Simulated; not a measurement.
KNbO₃ (model structure, started from the tetragonal perovskite type, P4mm, No. 99, 5 atoms in the cell; like a known high-temperature phase), treated with PBEsol (plane waves, PAW).

Numerical settings: plane-wave cutoff 520 eV, 8×8×8 k mesh, Fermi–Dirac smearing 0.01 eV, no spin polarisation, scalar-relativistic PAW data made under PBE.

Cell (relaxed at this level):

```
KNbO3
1.0
    3.96938     0.00000     0.00000
    0.00000     3.96938     0.00000
    0.00000     0.00000     4.06808
Nb K O
1 1 3
Direct
  0.50000   0.50000   0.44873
  0.00000   0.00000   0.93374
  0.50000   0.50000   0.90565
  0.50000   0.00000   0.40894
  0.00000   0.50000   0.40894
```

Question: What does this level give for the band gap, direct gap at Γ and bulk modulus B0?

Answer: 
- band gap = 1.57 eV (on the SCF k mesh)
- direct gap at Γ = 2.44 eV
- bulk modulus B0 = 130 GPa

Note: the bulk modulus is −V dP/dV from two relaxed cells at ±2 % in volume; held by symmetry at 0 K, a high-temperature phase can be a saddle point.

Spin–orbit coupling is not included.

Computed values are for the static lattice.

It cost roughly 120 core-seconds of CPU time.

A model structure was made by putting elements into a prototype or built by hand; here it ended with the formula and space group of a phase in our tables.

The program is a first-principles code.
